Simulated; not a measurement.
ZnS: element substitutions

Consider ZnS in the wurtzite structure (space group P6_3mc, No. 186; a = 3.806 Å, c = 6.245 Å).

Each row replaces one element on all its sites; cell and atoms are relaxed.

The values are results of DFT with r2SCAN, PAW potentials and a 500 eV plane-wave cutoff, no spin-orbit coupling, not measurements.

```tsv
change	band gap	volume per atom
base	2.78 eV	19.59 Å³
S → Ir	zero	18.82 Å³
S → O	1.24 eV	11.81 Å³
S → Pd	zero	19.35 Å³
```

No phonon test of stability was made. As relaxed here, ZnIr and ZnPd are hypothetical phases, not in the database extracts checked. The final runs are not spin-polarised. ZnIr (to P6_3/mmc) and ZnPd (to P6_3/mmc) changed shape or symmetry markedly on relaxing and may have left the parent's structure type. ZnIr has a high density of states at the Fermi level and may be magnetic at this level.
